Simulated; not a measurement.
## Step by step: energy of one form of Si over another

This concerns the energy of one form of Si over another. The value is E(A) − E(B), in meV per atom.

A: Si (I4₁32), 4 atoms in the cell; this is a structure built by hand that this text hasn't matched to a measured one.
```yaml
crystal:
  lattice:
    - [-3.21638, 3.21638, 3.21638]
    - [3.21638, -3.21638, 3.21638]
    - [3.21638, 3.21638, -3.21638]
  atoms:
    - { symbol: Si, position: [0.25000, 0.50000, 0.00000] }
    - { symbol: Si, position: [0.50000, 0.00000, 0.25000] }
    - { symbol: Si, position: [0.00000, 0.25000, 0.50000] }
    - { symbol: Si, position: [0.25000, 0.25000, 0.25000] }
```

B: Si (diamond, Fd-3m), 2 atoms in the cell. Conventional cell: a = b = c = 5.470 Å, α = β = γ = 90.00°.

The program with PAW potentials; structures come from PBE relaxations, nuclei static, no net charge. The program runs with its PAW set soft_1. Other levels take these structures. The lattices are those relaxed with PBE, so at other levels the solids can be strained, which adds to the spread. A dispersion term (D3(BJ), or D4 for r2SCAN) was computed beside these levels and is taken off wherever the name lacks it. Space groups of crystals are read within 0.01 Å. No phonons were computed, so the higher form may be unstable once its symmetry is let go.

Total energies of the cells in eV, at zero smearing width. They compare only within one column; the weights balance every element.

| cell | atoms | weight | r2SCAN | LDA |
|---|---|---|---|---|
| A: Si (I4₁32) | 4 | +1 | -2551.67517 | -2430.07420 |
| B: Si (diamond) | 2 | −2 | -1278.12992 | -1217.28378 |

r2SCAN: (-2551.67517) − 2 × (-1278.12992) = 4.585 eV; dividing by 4 atoms gives 1146 meV/atom.

LDA: (-2430.07420) − 2 × (-1217.28378) = 4.493 eV; dividing by 4 atoms gives 1123 meV/atom.

What follows from the r2SCAN value: Against the thermal energy at 300 K, k_BT = 25.9 meV, the difference of 1146.2 meV per atom is 44 k_BT. To turn the order at 1000 K, where k_BT = 86.2 meV, the higher one would need 13 k_B per atom more entropy.
